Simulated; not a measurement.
System: BeCdO₂ (model structure, started from the ScAlN2 type, P3m1, No. 156, 4 atoms in the cell). Method: dielectric-dependent PBEsol hybrid (PAW).

Run with plane-wave cutoff 460 eV, 9×9×6 k mesh (along the axes of the cell as run), Fermi–Dirac smearing 0.01 eV, exact-exchange fraction 0.186 as found, scalar-relativistic PAW data made under PBE.

Cell (relaxed with PBEsol):

BeCdO₂ is taken in the trigonal space group P3m1 (No. 156), Pearson symbol hP4. Lattice parameters: a = b = 3.0343 Å, c = 5.4386 Å, α = β = 90.00°, γ = 120.00°. Cd on 1b is surrounded by 4 O at 2.135 Å. O1 on 1b has 3 Be at 1.830 Å and 1 Cd at 2.135 Å (tetrahedral). Be on 1c is surrounded by 1 O at 1.553 Å and 3 O at 1.830 Å (tetrahedral). O2 on 1c is coordinated by 1 Be at 1.553 Å and 3 Cd at 2.136 Å. (Neighbours: up to the widest gap in distance over summed covalent radii, below 1.35, at either atom; cation-cation and far metal-metal contacts left out.)

**Question.** What does this level give for the band gap?

**Answer.** 
* **band gap**: 2.29 eV (on the SCF k mesh)

Note: the relaxation could raise the start's symmetry but not lower it, so the cell can be a saddle point; cell and atoms aren't relaxed at this level (largest force component 0.26 eV/Å, pressure -2.6 GPa).

Spin–orbit coupling is not included.

Computed values are for the static lattice.

Computing time: around 7 core-minutes (rough).

A model structure was made by putting elements into a prototype or built by hand; it is no filed structure, need not be a known phase, and can be a saddle point held by its symmetry.
